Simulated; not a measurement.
**ZnSnP2, pressure series**

Consider ZnSnP2 in the chalcopyrite structure (space group I-42d, No. 122; a = 5.6503 Å, c = 11.3254 Å).

Cell and atoms are relaxed at each pressure.

The values are results of r2SCAN, no spin-orbit coupling, not measurements.

| change | band gap | shortest interatomic distance | gap character |
|---|---|---|---|
| base | 1.25 eV | 2.380 Å | direct at Γ |
| pressure −2 GPa | 1.10 eV | 2.407 Å | direct at Γ |
| pressure −1 GPa | 1.18 eV | 2.393 Å | direct at Γ |
| pressure 1.8 GPa | 1.37 eV | 2.359 Å | direct at Γ |
| pressure 4.2 GPa | 1.47 eV | 2.334 Å | indirect, Γ → M–S (33 % along) |
| pressure 9 GPa | 1.37 eV | 2.292 Å | indirect, Γ → M–S (33 % along) |
| pressure 18 GPa | 1.19 eV | 2.232 Å | – |
| pressure 45 GPa | 0.72 eV | 2.117 Å | indirect, Γ → M |
| pressure 60 GPa | 0.49 eV | 2.074 Å | indirect, Γ → M |

Load acts through the strain it causes; cell and atoms are relaxed under it. Stability against distortions was not tested. No other phases were tried under pressure.
